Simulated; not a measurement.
SnTe: response to strain

Start from SnTe in the rock salt structure (space group Fm-3m, No. 225).

```xyz
2
Lattice="0.0000 3.2046 3.2046 3.2046 0.0000 3.2046 3.2046 3.2046 0.0000" Properties=species:S:1:pos:R:3 pbc="T T T"
Te     0.0000     0.0000     0.0000
Sn     3.2046     3.2046     3.2046
```

Cartesian axes are those of the cell as printed.

Strains are applied to the cell and any free atomic positions relax; under biaxial strain the out-of-plane vector relaxes too; under stress the whole cell relaxes.

The values are results of PBE, no SOC, earlier PAW set, not measurements.

| change | band gap | shortest interatomic distance | space group |
|---|---|---|---|
| base | 0.05 eV | 3.205 Å | Fm-3m (No. 225) |
| biaxial strain +1.55 %, plane normal [001], relaxed out of plane | 0.12 eV | 3.202 Å | I4/mmm (No. 139) |
| biaxial strain −3.24 %, plane normal [111], relaxed out of plane | zero | ? | R-3m (No. 166) |
| biaxial strain +0.63 %, plane normal [111], relaxed out of plane | zero | 3.212 Å | R-3m (No. 166) |
| isotropic strain +1.49 % | ? | 3.252 Å | Fm-3m (No. 225) |
| isotropic strain +1.72 % | 0.19 eV | 3.260 Å | Fm-3m (No. 225) |
| isotropic strain +2.01 % | 0.21 eV | 3.269 Å | Fm-3m (No. 225) |
| uniaxial strain ε_yy = −0.13 % | zero | ? | I4/mmm (No. 139) |
| uniaxial stress, 1 GPa compression along z | zero | ? | I4/mmm (No. 139) |
| tensor shear ε_xz = +1.43 % | zero | 3.205 Å | Immm (No. 71) |

Problem. Complete the table.

Solution. 
- biaxial strain −3.24 %, plane normal [111], relaxed out of plane, shortest interatomic distance: 3.171 Å
- isotropic strain +1.49 %, band gap: 0.17 eV
- uniaxial strain ε_yy = −0.13 %, shortest interatomic distance: 3.200 Å
- uniaxial stress, 1 GPa compression along z, shortest interatomic distance: 3.178 Å

With Te present, leaving out spin-orbit coupling can change the band edges. Beyond what the load breaks, stability against distortions was not tested. The final runs are not spin-polarised. Gaps under 0.05 eV, about the width of the smearing, are given as zero. A zero or small gap of SnTe can be the functional's error rather than a property of the material.
